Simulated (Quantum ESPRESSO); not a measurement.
Converging the SCF threshold: GaP (R3m, 2 atoms in the cell)

```
CELL_PARAMETERS angstrom
      1.93265    -1.11581     3.15600
      0.00000     2.23163     3.15600
     -1.93265    -1.11581     3.15600
ATOMIC_POSITIONS crystal
  Ga 0.00528 0.00528 0.00528
  P  0.25000 0.25000 0.25000
```

Level of theory: PBE, GBRV 1.5 ultrasoft (PBE) pseudopotentials (plane waves; Quantum ESPRESSO 7.5).

Base settings: ecutwfc = 50 Ry; ecutrho = 250 Ry; occupations = smearing; smearing = fd; degauss = 0.00147 Ry; potentials = {Ga: ga_pbe_v1.4.uspp.F.UPF, P: p_pbe_v1.5.uspp.F.UPF}; K_POINTS = automatic 7 7 7 0 0 0; conv_thr = 1e-09 Ry.

The mesh stays at the base's, so the ladder's end is converged at best in this setting alone.

Only quantities that move along the ladder and can be compared are tabulated.

The count of work is k-points × plane waves × bands × iterations; it is no time. 

The starting cell has typed, rounded lattice constants, without a prior relaxation at this level. Its lattice was rescaled by up to half a per cent. One atom was moved a little off its site on purpose.

```csv
conv_thr,free energy less the last step's (meV/atom),pressure (GPa),largest difference of a force vector from the last step's (eV/Å),gap on the mesh (eV),count of work / last
0.0073 Ry,14.64,119.72,0.044,1.506,0.36
0.00073 Ry,0.36,-6.39,0.008,1.523,0.43
7.3e-05 Ry,0.36,-6.39,0.008,1.523,0.43
7.3e-06 Ry,0.01,4.50,0.001,1.508,0.57
7.3e-07 Ry,0.00,0.73,0.000,1.509,0.64
7.3e-08 Ry,0.00,1.31,0.000,1.509,0.71
7.3e-09 Ry,0.00,1.70,0.000,1.509,0.79
1e-09 Ry,0.00,1.70,0.000,1.509,0.79
7.3e-10 Ry,0.00,1.70,0.000,1.509,0.79
7.3e-12 Ry,0.00,1.70,0.000,1.509,0.93
7.3e-14 Ry,0.00,1.70,0.000,1.509,1.0
```

Coarsest conv_thr that holds the gap on the mesh within 0.01 eV of the last step, with all finer ones: 7.3e-06 Ry; the step before is off by 0.014 eV.

Coarsest conv_thr that holds the pressure within 0.1 GPa of the last step, with all finer ones: 7.3e-09 Ry; the step before is off by 0.40 GPa.

Coarsest conv_thr that holds the free energy within 2 meV/atom of the last step, with all finer ones: 0.00073 Ry, at 0.43 of the last step's count of work; the step before is off by 15 meV/atom.

Two neighbours can agree and both be off: 0.00073 Ry and 7.3e-05 Ry differ by 0.00 GPa in the pressure, yet lie about 8.1 GPa from the last step.
